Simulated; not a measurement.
Consider a (001) superlattice of 2 unit cells of PbZrO3 and 2 of SrSnO3 (both in the cubic perovskite type), in-plane lattice that of KTaO3; the cell holds Pb2O12Zr2Sr2Sn2 (PbZrO3 and SrSnO3 held in this type, which need not be the stable form; untilted, as the cell's symmetry holds it, where a distortion can lie lower; polar along the normal, with cations shifted against the oxygens).

These are PBE (plane waves to 420 eV, PAW) values and carry that method's errors. Scalar-relativistic, without spin–orbit coupling; with elements this heavy it can move edges by tenths of an eV. Its k-point mesh 6×6×2, Fermi–Dirac width 0.01 eV.

Task: Predict its period and gap.

Result: 
| Property | Result |
|---|---|
| period | 17.56 Å |
| in-plane lattice vector | 4.025 Å |
| strain of bulk SrSnO3 held on this lattice, in plane and along the normal | -2.01 %, then +1.18 % |
| PBE gap of the superlattice over the mesh and listed points off it | 1.59 eV |
